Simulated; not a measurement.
**How the smallest direct gap on the k points sampled of cubic perovskite BaHfO3 moves with the method**

No measured value is used here.

| level (code) | value (eV) | cell (Å³/atom) |
|---|---|---|
| LDA+SOC | 3.44 | 14.51 |
| PBEsol+SOC | 3.50 | 14.51 |
| PBEsol-D3(BJ) | 3.67 | 14.14 |
| r²SCAN-D4 | [?] | 14.51 |
| dielectric-dependent PBE hybrid | 5.75 | 14.51 |
| r²SCAN0 | 6.49 | 14.51 |
| Hartree–Fock | [?] | 14.51 |

Question: What belongs in the gaps?

Answer: 
- r²SCAN-D4, value (eV): 4.32
- Hartree–Fock, value (eV): 13.97

At these levels the smallest gap is indirect and lower: PBEsol-D3(BJ) 3.61, r²SCAN-D4 4.21, dielectric-dependent PBE hybrid 5.60, r²SCAN0 6.33, Hartree–Fock 13.73 eV. Computed values are for a static lattice. Levels without +SOC have no spin–orbit coupling; where heavier elements are present it shifts gaps, mostly down, and can invert bands.  The dielectric-dependent PBE hybrid took an exact-exchange fraction of 0.214 (1/ε∞ as computed). Values are at the measured cell; PBEsol-D3(BJ) at the level's own relaxed cell; r²SCAN-D4 at the level's own equilibrium cell. Cutoffs and k meshes differ between the levels. The program's density-functional and Hartree–Fock values are scalar-relativistic unless marked +SOC, with PAW data made under PBE.
